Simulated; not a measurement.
A bare Pt wire along [100], 9 atoms a period, off equilibrium:

```xyz
9
Lattice="15.0000 0.0000 0.0000 0.0000 15.0000 0.0000 0.0000 0.0000 3.9700" Properties=species:S:1:pos:R:3 pbc="T T T"
Pt     5.5150     5.5150     0.0000
Pt     5.5150     7.5000     1.9850
Pt     5.5150     9.4850     0.0000
Pt     7.5000     5.5150     1.9850
Pt     7.5000     7.5000     0.0000
Pt     7.5000     9.4850     1.9850
Pt     9.4850     5.5150     0.0000
Pt     9.4850     7.5000     1.9850
Pt     9.4850     9.4850     0.0000
```

Computed with PBE (plane waves to 420 eV, PAW). Mesh 1×1×16. No spin polarisation, so a magnetic state wasn't tested. It repeats along c; a and b span vacuum. An idealised model, cut from the bulk lattice. Values not marked SOC lack spin–orbit coupling. Fermi–Dirac width 0.05 eV.

**Question.** What forces act on the atoms (eV/Å, in the order given)?

**Answer.** 
```tsv
atom	Fx	Fy	Fz
Pt1	1.254	1.254	0.000
Pt2	0.395	0.000	0.000
Pt3	1.254	-1.254	0.000
Pt4	0.000	0.395	0.000
Pt5	0.000	0.000	0.000
Pt6	0.000	-0.395	0.000
Pt7	-1.254	1.254	0.000
Pt8	-0.395	0.000	0.000
Pt9	-1.254	-1.254	0.000
```
